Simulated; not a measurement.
Starting structure for N on the 1x1 (111) surface of rock-salt TiN (cut with top plane Ti), one in a 1x1 cell, started at the site 'hollow Ti-Ti-Ti over Ti at depth 2.3 Å'.

```yaml
crystal:
  lattice:
    - [3.00301, 0.00000, 0.00000]
    - [-1.50151, 2.60069, 0.00000]
    - [0.00000, 0.00000, 26.50000]
  atoms:
    - { symbol: Ti, position: [0.33333, 0.66667, 0.36455] }
    - { symbol: N, position: [0.00000, 0.00000, 0.40645] }
    - { symbol: Ti, position: [0.66667, 0.33333, 0.45252] }
    - { symbol: N, position: [0.33333, 0.66667, 0.50000] }
    - { symbol: Ti, position: [0.00000, 0.00000, 0.54748] }
    - { symbol: N, position: [0.66667, 0.33333, 0.59355] }
    - { symbol: Ti, position: [0.33333, 0.66667, 0.63545] }
    - { symbol: N, position: [0.00000, 0.00000, 0.69659] }
```

These are PBE (plane waves to 420 eV, PAW) values and carry that method's errors.

Set-up: 8 atoms, 7.2 Å thick at the start under the adsorbate (thin: gaps and levels are the slab's own); mesh 10x10x1; 0.1 eV smearing; dipole correction on; 3 atoms held, the rest relaxed; start symmetry kept, larger cells not searched; no spin, no spin-orbit, no U, no dispersion correction. Held atoms (counted from 1): 1, 2, 3.

### Question
Which atoms move most when this structure relaxes, how far, and what energy is gained?

### Answer
the energy falls by 3.19 eV. At the end it is bonded to 3 Ti. In PBE it is, or lies within 0.03 eV of, the lowest of the starts that converged. Moves over a fifth of the largest (Å, atoms counted from 1):

```json
[
 {"atom": "N8", "Δx": "0.00", "Δy": "0.00", "Δz": "-0.55"},
 {"atom": "Ti7", "Δx": "0.00", "Δy": "0.00", "Δz": "0.30"},
 {"atom": "N6", "Δx": "0.00", "Δy": "0.00", "Δz": "-0.13"}
]
```

Path of the relaxation:

```
step  E − E_final (eV)  largest force component (eV/Å)
----  ----------------  ------------------------------
1                3.185                           4.665
2                1.781                           5.645
3                0.306                           2.245
4                0.094                           1.263
5                0.007                           0.282
6                0.000                           0.101
7                0.000                           0.017
```
